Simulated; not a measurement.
The parent structure is GaP in the zinc blende structure (space group F-43m, No. 216; a = 5.506 Å). Axes: x, y, z lie along the cube axes.

Perturbation: biaxial strain −2.56 %, plane normal [001], relaxed out of plane (Cartesian); in-plane vectors clamped, the third vector and the atoms free.

Levels (PAW): PBE (420 eV, spin-orbit coupling left out); r2SCAN (500 eV, spin-orbit coupling left out); HSE06 (420 eV, no spin-orbit coupling); PBE+SOC (420 eV, spin-orbit coupling included).

One geometry, relaxed with PBE, under each level:

The valence-band top lists the three highest levels at Γ (Kramers pairs under SOC), from the VBM.

| level | band gap | lowest conduction level above the VBM at special points | valence-band top at Γ | electron mass | pressure |
|---|---|---|---|---|---|
| PBE | 1.37 eV | X 1.46 eV; N 1.53 eV; Γ 1.72 eV; M 1.79 eV | 0.00, 0.00, -0.29 eV | 0.99 mₑ along k, 0.23 mₑ across (off the special points) | 2.50 GPa |
| r2SCAN | 1.61 eV | X 1.70 eV; N 1.89 eV; Γ 2.25 eV; M 2.05 eV | – | 0.96 mₑ along k, 0.23 mₑ across (off the special points) | 0.04 GPa |
| HSE06 | 2.02 eV | X 2.08 eV; N 2.35 eV; Γ 2.68 eV | – | – | – |
| PBE+SOC | 1.34 eV | X 1.43 eV; N 1.50 eV; Γ 1.69 eV; M 1.76 eV | 0.00, -0.05, -0.32 eV | 0.99 mₑ along k, 0.23 mₑ across (off the special points) | 2.49 GPa |

Single points use the geometry relaxed with PBE. Their cutoffs differ, which shifts pressures a little. The hybrid gap comes from the SCF mesh plus the semilocal run's edge points and a few special points and is an upper bound. The spin-orbit shifts are approximate. Masses are band curvatures over ±0.01 Å⁻¹ around the edge. Along k means along the line from Γ to the band edge. Whether these cells are dynamically stable was not tested. Labels are those of the standard path for the cell's own space group.
